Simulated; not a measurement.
**TaS2, pressure series**

Take TaS₂ in the CdI2 type structure (space group P-3m1, No. 164; a = 3.3664 Å, c = 5.9543 Å; layered, stacked along the Cartesian z axis) as the base.

Cell and atoms are relaxed at each pressure.

Method: r2SCAN+rVV10, without spin-orbit coupling.

Notes on the quantities. enthalpy: H = E + PV relative to the base's energy.

```csv
change,density,enthalpy
base,6.96 g/cm³,–
pressure −1 GPa,6.74 g/cm³,-0.12 eV/atom
pressure 3 GPa,7.39 g/cm³,+0.35 eV/atom
pressure 7 GPa,7.79 g/cm³,+0.80 eV/atom
pressure 15 GPa,___,+1.63 eV/atom
pressure 30 GPa,9.24 g/cm³,+3.07 eV/atom
pressure 50 GPa,10.13 g/cm³,+4.82 eV/atom
pressure 75 GPa,___,+6.82 eV/atom
pressure 100 GPa,11.79 g/cm³,+8.67 eV/atom
```

Problem. What belongs in the blanks?

Solution. 
- pressure 15 GPa, density: 8.39 g/cm³
- pressure 75 GPa, density: 11.03 g/cm³

Load acts through the strain it causes; cell and atoms are relaxed under it. Stability against distortions was not tested. No other phases were tried under pressure. The final runs are not spin-polarised. An odd electron count without spin: TaS2.
